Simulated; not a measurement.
```xyz
5
Lattice="14.0000 0.0000 0.0000 0.0000 14.0000 0.0000 0.0000 0.0000 2.5271" Properties=species:S:1:pos:R:3 pbc="T T T"
Al     5.4865     5.4865     1.2636
Al     5.4865     8.5135     1.2636
Ni     7.0000     7.0000     0.0000
Al     8.5135     5.4865     1.2636
Al     8.5135     8.5135     1.2636
```

These are PBE (plane waves to 420 eV, PAW) values and carry that method's errors. Mesh 1×1×22. No spin polarisation, so a magnetic state wasn't tested. It repeats along c; a and b span vacuum. A model structure. Only distortions within the start's symmetry and period were free. Buckling under compression is shut out by symmetry and the short period.

Q: Say what this body is, and give its properties.

A: Bare NiAl wire along [100], square section, 5 atoms a period. An idealised model, cut from the bulk lattice.
* **largest distance between nuclei across the axis**: 4.28 Å
* **PBE gap**: none (under 0.01 eV)
* **crossings of the Fermi level between Γ and the zone edge (49 points)**: 4, each for both spins (ideal conductance 4 × 2e²/h)
* **work function (PBE)**: 4.29 eV
* **axial stiffness dF/dε**: 108 nN
